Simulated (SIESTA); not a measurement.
**SIESTA run on AlFe₃C (Pm-3m, 5 atoms in the cell): self-consistent single point**

Computed with SIESTA with LDA PW92, numerical atomic orbitals TZP, PseudoDojo LDA standard norm-conserving potentials (rewritten from UPF to PSML).

Input as run:

```
# files in the folder: Al.psml Fe.psml C.psml (PseudoDojo LDA standard)
SystemName  AlFe3C
SystemLabel siesta

NumberOfAtoms                5
NumberOfSpecies              3
%block ChemicalSpeciesLabel
  1 13 Al
  2 26 Fe
  3 6 C
%endblock ChemicalSpeciesLabel
LatticeConstant              1.0 Bohr
%block LatticeVectors
     7.161646273    0.000000000    0.000000000
     0.000000000    7.161646273    0.000000000
     0.000000000    0.000000000    7.161646273
%endblock LatticeVectors
AtomicCoordinatesFormat      Bohr
%block AtomicCoordinatesAndAtomicSpecies
     0.000000000    0.000000000    0.000000000  1
     0.000000000    3.580823136    3.580823136  2
     3.580823136    0.000000000    3.580823136  2
     3.580823136    3.580823136    0.000000000  2
     3.580823136    3.580823136    3.580823136  3
%endblock AtomicCoordinatesAndAtomicSpecies

XC.functional                LDA
XC.authors                   PW92
PAO.BasisSize                TZP
PAO.EnergyShift              0.01 Ry
MeshCutoff                   350 Ry
%block kgrid.MonkhorstPack
    7   0   0  0.0
    0   7   0  0.0
    0   0   7  0.0
%endblock kgrid.MonkhorstPack
OccupationFunction           FD
ElectronicTemperature        1160.45 K
Spin                         polarized
%block DM.InitSpin
  1 +0.00
  2 +4.00
  3 +4.00
  4 +4.00
  5 +0.00
%endblock DM.InitSpin

MaxSCFIterations             150
SCF.Mixer.Method             Broyden
SCF.Mixer.Weight             0.1
SCF.Mixer.History            8
SCF.DM.Tolerance             1.0E-04
Diag.ParallelOverK           true
WriteForces                  true
Charge.Mulliken              end
```

Log, with long lists cut:

```
reinit: Reading from file input.fdf

reinit: System Name: AlFe3C
reinit: System Label: siesta

NOTE on units for spin output:
{S} is the spin magnetic moment, in units of the Bohr magneton,
assuming a g-factor for the electron spin of exactly 2.
The spin magnetic moment is then numerically equal to the charge inbalance,
in units of electrons, between the spin-up and -down channels.

coor:   Atomic-coordinates input format  =     Cartesian coordinates
coor:                                            (in Bohr units)

siesta: Atomic coordinates (Bohr) and species
siesta:      0.00000   0.00000   0.00000  1        1
siesta:      0.00000   3.58082   3.58082  2        2
siesta:      3.58082   0.00000   3.58082  2        3
siesta:      3.58082   3.58082   0.00000  2        4
siesta:      3.58082   3.58082   3.58082  3        5

siesta: System type = bulk

initatomlists: Number of atoms, orbitals, and projectors:      5   109    80

siesta: ******************** Simulation parameters ****************************
redata: Spin configuration                          = collinear
redata: Time-Reversal Symmetry                      = T
redata: Number of Atomic Species                    =        3
redata: Mesh Cutoff                                 =   350.0000 Ry
redata: Net charge of the system                    =     0.0000 |e|
redata: Min. number of SCF Iter                     =        0
redata: Max. number of SCF Iter                     =      150
redata: SCF convergence failure will abort job
redata: SCF mix quantity                            = Hamiltonian
redata: Mix DM or H after convergence               =   F
redata: Recompute H after scf cycle                 =   F
redata: Mix DM in first SCF step                    =   T
redata: No kicks to SCF
redata: DM Mixing Weight for Kicks                  =     0.5000
redata: Require Harris convergence for SCF          =   F
   [... lines left out ...]
diag: Used triangular part                          = Lower
diag: Absolute tolerance                            =  0.100E-15
diag: Orthogonalization factor                      =  0.100E-05
diag: Memory factor                                 =  1.0000

superc: Internal auxiliary supercell:     5 x     5 x     5  =     125
superc: Number of atoms, orbitals, and projectors:    625  13625  10000

                        Single-point calculation

superc: Internal auxiliary supercell:     5 x     5 x     5  =     125
superc: Number of atoms, orbitals, and projectors:    625  13625  10000

outcell: Unit cell vectors (Ang):
        3.789780    0.000000    0.000000
        0.000000    3.789780    0.000000
        0.000000    0.000000    3.789780

outcell: Cell vector modules (Ang)   :    3.789780    3.789780    3.789780
outcell: Cell angles (23,13,12) (deg):     90.0000     90.0000     90.0000
outcell: Cell volume (Ang**3)        :     54.4305
new_DM -- step:     1
Initializing Density Matrix...

Attempting to read DM from file... Failed...
DM filled with atomic data (user-defined):

InitMesh: MESH = 48 x 48 x 48 = 110592
InitMesh: Mesh cutoff (required, used) =   350.000   443.360 Ry

stepf: Fermi-Dirac step function
        iscf     Eharris(eV)        E_KS(eV)     FreeEng(eV)     dDmax    Ef(eV) dHmax(eV)
   scf:    1   -10341.247591   -10423.776193   -10423.919426  0.845461 -2.493187 18.081733
     spin moment: {S} , |S| = {        0.0        0.0    7.27970 }     7.27970
   scf:    2   -10455.165236   -10441.305532   -10441.424807  0.139492 -3.384613 10.622266
     spin moment: {S} , |S| = {        0.0        0.0    7.03845 }     7.03845
   scf:    3   -10452.125141   -10450.161951   -10450.285792  0.120075 -4.677989  0.810376
     spin moment: {S} , |S| = {        0.0        0.0    6.39001 }     6.39001
   scf:    4   -10450.335165   -10450.249663   -10450.372826  0.008190 -4.691895  0.734987
     spin moment: {S} , |S| = {        0.0        0.0    6.26490 }     6.26490
   scf:    5   -10451.125390   -10450.624265   -10450.787117  0.068388 -4.995095  0.800112
     spin moment: {S} , |S| = {        0.0        0.0    4.76587 }     4.76587
   scf:    6   -10450.646757   -10450.635359   -10450.799754  0.002618 -4.999660  0.754381
   [... lines left out ...]
   scf:   17   -10450.868378   -10450.869154   -10451.035595  0.002173 -5.144210  0.012120
     spin moment: {S} , |S| = {        0.0        0.0    2.95164 }     2.95164
   scf:   18   -10450.867422   -10450.868260   -10451.035674  0.001470 -5.146305  0.009767
     spin moment: {S} , |S| = {        0.0        0.0    2.92808 }     2.92808
   scf:   19   -10450.869376   -10450.868807   -10451.035649  0.000860 -5.144346  0.010387
     spin moment: {S} , |S| = {        0.0        0.0    2.94147 }     2.94147
   scf:   20   -10450.867340   -10450.868052   -10451.035690  0.001351 -5.148048  0.005230
     spin moment: {S} , |S| = {        0.0        0.0    2.92344 }     2.92344
   scf:   21   -10450.867425   -10450.867735   -10451.035694  0.000567 -5.149385  0.002040
     spin moment: {S} , |S| = {        0.0        0.0    2.91645 }     2.91645
   scf:   22   -10450.867714   -10450.867725   -10451.035694  0.000082 -5.149510  0.000840
     spin moment: {S} , |S| = {        0.0        0.0    2.91616 }     2.91616
SCF Convergence by DM+H criterion
max |DM_out - DM_in|         :     0.0000822546
max |H_out - H_in|      (eV) :     0.0008403468
SCF cycle converged after 22 iterations

Using DM_out to compute the final energy and forces

siesta: E_KS(eV) =           -10450.8677

siesta: E_KS - E_eggbox =    -10450.8677

siesta: Atomic forces (eV/Ang):
     1    0.000000    0.000000    0.000000
     2    0.000000   -0.000000   -0.000000
     3   -0.000000    0.000000   -0.000000
     4   -0.000000   -0.000000    0.000000
     5    0.000000    0.000000    0.000000
   Tot   -0.000001   -0.000001   -0.000000
   Max    0.000000
   Res    0.000000    sqrt( Sum f_i^2 / 3N )
   Max    0.000000    constrained

Stress tensor Voigt[x,y,z,yz,xz,xy] (kbar):      212.80      212.80      212.79       -0.00       -0.00       -0.00
(Free)E + p*V (eV/cell)   -10458.2650
Target enthalpy (eV/cell)   -10451.0357

siesta: Program's energy decomposition (eV):
siesta: Ebs     =     -1855.269715
siesta: Eions   =     15190.992967
siesta: Ena     =      1921.459757
siesta: Ekin    =      4831.123486
siesta: Enl     =      -593.040124
siesta: Eso     =         0.000000
siesta: Edftu   =         0.000000
siesta: DEna    =       101.649419
siesta: DUscf   =         2.260075
siesta: DUext   =         0.000000
siesta: Ex      =     -1400.204414
siesta: Ec      =      -123.122957
siesta: Exc     =     -1523.327371
siesta: Eharris =    -10450.867714
siesta: Etot    =    -10450.867725
siesta: FreeEng =    -10451.035694

siesta: Stress tensor (static) (eV/Ang**3):
siesta:     0.132817   -0.000000   -0.000000
siesta:    -0.000000    0.132816   -0.000000
siesta:    -0.000000   -0.000000    0.132816

siesta: Cell volume =         54.430459 Ang**3

siesta: Pressure (static):
siesta:                Solid            Molecule  Units
siesta:          -0.00144655         -0.00144655  Ry/Bohr**3
siesta:          -0.13281638         -0.13281637  eV/Ang**3
siesta:        -212.79530772       -212.79528760  kBar

mulliken: Atomic and Orbital Populations:

mulliken: Spin UP

Species: Al
Atom  Qatom  Qorb
               3s      3s      3s      3py     3pz     3px     3py     3pz
   [... lines left out ...]

             -0.055  -0.089  -0.092  -0.091   0.095   0.051   0.066   0.095

              0.107
   3  7.159   0.921   0.053  -0.133   0.187   0.977   1.002   1.002   0.183
              0.144   0.144   0.504   0.504   0.597   0.466   0.612  -0.092

             -0.092  -0.089  -0.055  -0.091   0.095   0.095   0.066   0.051

              0.107
   4  7.159   0.921   0.053  -0.133   0.187   1.002   0.977   1.002   0.144
              0.183   0.144   0.466   0.504   0.619   0.504   0.589  -0.055

             -0.092  -0.092  -0.092  -0.088   0.051   0.095   0.128   0.095

              0.046

Species: C
Atom  Qatom  Qorb
               2s      2s      2s      2py     2pz     2px     2py     2pz
               2px     2py     2pz     2px     3Pdxy   3Pdyz   3Pdz2   3Pdxz
               3Pdx2-y2
   5  2.463   0.294   0.001   0.308   0.354   0.354   0.354  -0.128  -0.128
             -0.128   0.337   0.337   0.337   0.041   0.041   0.025   0.041

              0.025

mulliken: Qtot =       26.042

Mulliken Atomic Populations:
Atom #   charge [q] valence [e]      Sz [e]  Species
     1    -0.974074    3.974074   -0.229219  Al
     2     0.584976   15.415024    1.097123  Fe
     3     0.584964   15.415036    1.097119  Fe
     4     0.584962   15.415038    1.097110  Fe
     5    -0.780828    4.780828   -0.145970  C
 Total    -0.000000                2.916162
```

The run converged in 22 iterations.

The starting cell comes from a database of computed structures (which also holds hypothetical and non-ambient phases and stackings), without a prior relaxation at this level. The magnetic order is the one reached from the typed start; others were not searched systematically. Values carry the incompleteness of an atom-centred basis. With a pressure of about -21 GPa the cell is away from its equilibrium volume at this level.

Cost on one core of a shared machine: roughly 3 min.
